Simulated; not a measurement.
Take TaN in the rock salt structure (space group Fm-3m, No. 225; a = 4.4175 Å; relaxed with 0.1 eV smearing) as the base. Axes: x, y, z lie along the cube axes.

Structures relaxed with PBE, scalar-relativistic without spin-orbit coupling.

Base:

Simulated powder pattern, Cu Kα, λ = 1.54184 Å (kinematic, ideal powder, no thermal factors, no anomalous dispersion; the 8 strongest lines at most, above 2 %, up to 2θ = 90°):

```csv
2θ (°),I/Imax (%),hkl
35.19,100,(111)
40.86,67,(200)
59.15,45,(220)
70.73,44,(311)
74.39,15,(222)
88.54,7.7,(400)
```

One thing is altered: strain tensor (xx, yy, zz, yz, xz, xy) = (−1.02, −0.39, −0.78, +0.17, +0.05, +0.27) %, atoms relaxed at fixed cell.

After the change:

Simulated powder pattern, Cu Kα, λ = 1.54184 Å (kinematic, ideal powder, no thermal factors, no anomalous dispersion; the 8 strongest lines at most, above 2 %, up to 2θ = 90°):

```
2θ (°)  I/Imax (%)       hkl
------  ----------  --------
35.34          100     (111)
35.44           99  (1 1 -1)
35.49           99  (-1 1 1)
35.55           98  (1 -1 1)
41.02           90     (020)
41.19           89     (002)
41.30           88     (200)
59.43           30     (022)
```

The indices refer to the base's conventional cell; one index is shown for lines that coincide. The space group is now P-1 (No. 2).

No phonon test of stability was made. All final runs are without spin polarisation. This is not the structure that TaN has at room temperature and ambient pressure.
